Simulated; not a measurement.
Start from YOF (space group P4/nmm, No. 129; a = 3.8109 Å, c = 5.4213 Å; a cell from a computed database, its experimental status unchecked). Axes: x, y, z lie along a, b, c of the conventional cell.

Perturbation: uniaxial strain ε_zz = +1.31 %, all other strain components held at zero, atoms relaxed at fixed cell.

Levels (PAW): PBEsol (420 eV, scalar-relativistic without spin-orbit coupling); PBEsol+SOC (420 eV, with spin-orbit coupling).

The geometry is relaxed with PBEsol.

| Property | Value |
|---|---|
| PBEsol electron mass | 0.67 mₑ along z, 0.46 mₑ across (at Γ) |
| PBEsol smallest direct gap | 5.24 eV |
| PBEsol width of the top valence band | 1.03 eV |
| PBEsol gap character | indirect, A–Z (53 % along) → Γ |

With PBEsol+SOC at the same geometry, the electron mass remains 0.67 mₑ along z, 0.46 mₑ across (at Γ); the smallest direct gap falls by 0.02 eV to 5.22 eV; the width of the top valence band stays 1.03 eV; the gap character stays indirect, A–Z (53 % along) → Γ.

Single points use the geometry relaxed with PBEsol. The spin-orbit shifts are approximate. Effective masses come from finite differences of ±0.01 Å⁻¹. Stability against distortions was not tested.
